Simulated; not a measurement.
Worked example: self-consistent single point of Rh (Fm-3m, 1 atom in the cell) in the unnamed code.

Method: PBE (plane waves, PAW; the unnamed code).

```yaml
crystal:
  lattice:
    - [0.00000, 1.90950, 1.90950]
    - [1.90950, 0.00000, 1.90950]
    - [1.90950, 1.90950, 0.00000]
  atoms:
    - { symbol: Rh, position: [0.00000, 0.00000, 0.00000] }
```

Reference input (self-consistent single point, DFT, PBE, plane waves, default PAW files): basis.ecutwfc = 420 eV; kpoints.mp_grid.grid = 15 15 15; hamiltonian.xc = pbe; hamiltonian.pseudopotentials = {kind: paw} (the program's default PAW files); scf.occupations.method = fermi_dirac; scf.occupations.width = 0.1 eV. This run's input differs from it in these lines:

Unnamed-code input:
```diff
@@ -11,3 +11,3 @@
   mp_grid:
-    grid: [15, 15, 15]
+    grid: [35, 35, 35]
 hamiltonian:
@@ -19,3 +19,3 @@
     method: fermi_dirac
-    width: 0.1
+    width: 0.3
 output:
```

Output (repeated stretches shortened):

```
SCF iter   1: F=—  HF=-6403.094332 eV  |F-HF|=—  |Δ(HF+E_count)|=         —  Δρ=8.08e-3  dr2=2.88e-3  ethr=1.77e-3  ⟨swp⟩=4.5  Hψ=74864  notcnv=0
all-band conjugate gradients solve this SCF's bands
preconditioner: auto → none
SCF iter   2: F=—  HF=-6403.093979 eV  |F-HF|=—  |Δ(HF+E_count)|=   3.52e-4  Δρ=3.61e-3  dr2=4.49e-4  ethr=1.70e-5  ⟨swp⟩=2.6  Hψ=32398  notcnv=0
SCF iter   3: F=—  HF=-6403.093907 eV  |F-HF|=—  |Δ(HF+E_count)|=   7.22e-5  Δρ=1.77e-3  dr2=7.57e-5  ethr=2.64e-6  ⟨swp⟩=2.6  Hψ=23467  notcnv=0
SCF iter   4: F=—  HF=-6403.093909 eV  |F-HF|=—  |Δ(HF+E_count)|=   1.59e-6  Δρ=7.57e-4  dr2=1.45e-5  ethr=4.45e-7  ⟨swp⟩=1.0  Hψ=14820  notcnv=0
SCF iter   5: F=—  HF=-6403.093910 eV  |F-HF|=—  |Δ(HF+E_count)|=   6.58e-7  Δρ=1.61e-4  dr2=7.07e-7  ethr=8.50e-8  ⟨swp⟩=1.2  Hψ=16017  notcnv=0
SCF iter   6: F=-6403.093910 eV  HF=-6403.093910 eV  |F-HF|=1.21e-9  |Δ(HF+E_count)|=   3.88e-8  Δρ=1.67e-5  dr2=8.48e-9  ethr=5.88e-10  ⟨swp⟩=5.0  Hψ=69195  notcnv=0
SCF 1 converged in 6 iterations: F = -6403.093910 eV  dr2 = 8.48e-9
Free energy (F): -6403.093910 eV
Internal energy: -6402.689791 eV  (E = F + TS)
E sigma→0 (E₀):  -6402.891850 eV
Entropy (-TS):   -0.404118 eV (-404.118 meV/atom)
Fermi energy:    22.012699 eV
--- Forces (eV/Å), atoms counted from 1 ---
  atom   1  Rh    -0.00000000     0.00000000    -0.00000000
--- Stress (GPa, compression-positive) ---
        6.096105       0.000000       0.000000
       -0.000000       6.096105      -0.000000
        0.000000       0.000000       6.096105
  P = ⅓ Tr σ = 6.0961 GPa (60.961 kbar)
  The stress holds the Pulay correction. Without it, at fixed plane waves, as pw.x and ABINIT print it: P = 5.9849 GPa
```

The run converged in 6 iterations. Against the reference run the free energy falls by 183 meV/atom and the pressure goes from 2.62 to 6.10 GPa.

The starting cell has typed, rounded lattice constants, without a prior relaxation at this level. Its lattice was rescaled by up to half a per cent. Spin polarisation is off. Much of the pressure of about 6 GPa comes from the wide Fermi–Dirac smearing, which acts as a high electronic temperature: the same cell gives 2.62 GPa at 0.1 eV. So it doesn't measure how far the cell is from its cold equilibrium volume. The fall in free energy likewise comes from the larger entropy term (-TS), not from stronger binding. The unnamed code's pressure includes its estimate of the finite-basis (Pulay) stress.
